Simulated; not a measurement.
Reference: ScGa3 (Pm-3m), PBEsol, DFPT electron-phonon coupling, linearised Boltzmann equation (plane waves, PAW, scalar-relativistic); geometry: relaxed with this functional, without spin-orbit coupling.

```yaml
crystal:
  lattice:
    - [4.05184, 0.00000, 0.00000]
    - [0.00000, 4.05184, 0.00000]
    - [0.00000, 0.00000, 4.05184]
  atoms:
    - { symbol: Sc, position: [0.00000, 0.00000, 0.00000] }
    - { symbol: Ga, position: [0.50000, 0.50000, 0.00000] }
    - { symbol: Ga, position: [0.00000, 0.50000, 0.50000] }
    - { symbol: Ga, position: [0.50000, 0.00000, 0.50000] }
```

The resistivity at 300 K comes out as 11.9 μΩ·cm.

Replace Ga by In on the same sites and relax. What happens?

ScIn$_{3}$ (Pm-3m): volume per atom 16.6 to 22.1 Å³; resistivity at 300 K rises (11.9 μΩ·cm to 14.1 μΩ·cm).

Moves up to 14 % count as about the same. Metals; harmonic phonons alone scatter; means over directions. Halving the electron mesh moves these values by up to 10 %; q meshes are mostly untested. Spin-orbit coupling is left out.

Formula and space group known from diffraction (Crystallography Open Database), not checked to be the room-temperature form: ScGa3 (Pm-3m), ScIn3 (Pm-3m).
